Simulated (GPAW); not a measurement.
## Equation of state of diamond-structure C (space group 227): energy against volume (GPAW, PBEsol)

```yaml
crystal:
  lattice:
    - [0.00000, 1.73172, 1.73172]
    - [1.73172, 0.00000, 1.73172]
    - [1.73172, 1.73172, 0.00000]
  atoms:
    - { symbol: C, position: [0.50000, 0.50000, 0.50000] }
    - { symbol: C, position: [0.75000, 0.75000, 0.75000] }
```

Method: PBEsol, GPAW PAW datasets PBEsol (made by gpaw-setup) (plane waves; GPAW). Settings: mode = pw; ecut = 1040 eV; xc = PBEsol; kpts = 16 16 16; mesh shift (steps) = 0 0 0; occupations.name = fermi-dirac; occupations.width = 0.01 eV; nbands = -8; convergence.bands = -6; symmetry.symmorphic = false; symmetry.tolerance = 0.0005; maxiter = 120. The cell above is the first row's. The rows scale it uniformly. In all rows fractional positions and the k mesh are held. E is the free energy at the stated smearing, counted from the lowest row.

| V (Å^3/atom) | E (meV/atom) |
|---|---|
| 5.193 | ? |
| 5.306 | 26.12 |
| 5.419 | 10.09 |
| 5.532 | 1.61 |
| 5.645 | 0.00 |
| 5.758 | 4.63 |
| 5.871 | 14.95 |
| 5.983 | 30.45 |
| 6.096 | 50.65 |

Q: Fit E against V with the third-order Birch-Murnaghan form, a cubic in V^(-2/3), and predict the withheld value at V = 5.193.

A: With u = V^(-2/3) - 0.314, the rows have u = 0.014717, 0.010131, 0.005702, 0.001421, -0.002719, -0.006726, -0.010573, -0.014335. Least squares gives E = 0.894 - 889.91·u + 178564·u² - 110226·u³. Residuals (row less fit): -0.001, -0.001, 0.005, 0.010, -0.006, -0.041, 0.055, -0.019; standard error 0.036 (degrees of freedom: 4). Its minimum lies at u = 0.002498, so V0 = (0.316498)^(-3/2) = 5.616. There d²E/du² = 355500 and d³E/du³ = -661400, so B0 = (4/9) × 5.616^(-7/3) × 355500 × 0.160218 = 451 GPa (the last factor turns the table's units into GPa), and B0' = 4 + (2/3) × 0.316498 × (-661400)/355500 = 3.6. The program's pressures in the fitted runs (not shown) pass through zero at V = 5.61, 0.09 % from this V0. At the withheld row, u = 0.019468, so E = 0.894 - 889.91 × 0.019468 + 178564 × 0.019468² - 110226 × 0.019468³ = 50.432 meV/atom. The calculation gives 50.43 meV/atom, which the fit meets to the printed digits. The row lies outside the fitted rows, so this is an extrapolation. From the scatter of the fitted rows alone, a prediction at this place has a standard error of 0.108 meV/atom, so the miss is 0.0 times that.

Carrying the step between the two nearest rows on in a straight line would have given 42.15, off by 8.28; series whose last step already gives the withheld value aren't shown. The scan was laid around a cell of about the measured size, scaled by a guess for this functional. The runs keep the symmetry of the cell, so they don't test it for distortions. Cutoffs and mesh are single choices, not tested for convergence of this quantity. Series with a scatter that would blur these digits, or in which a gap closes, are not shown. Nor are scans whose minimum lies at an end fitted in this form.
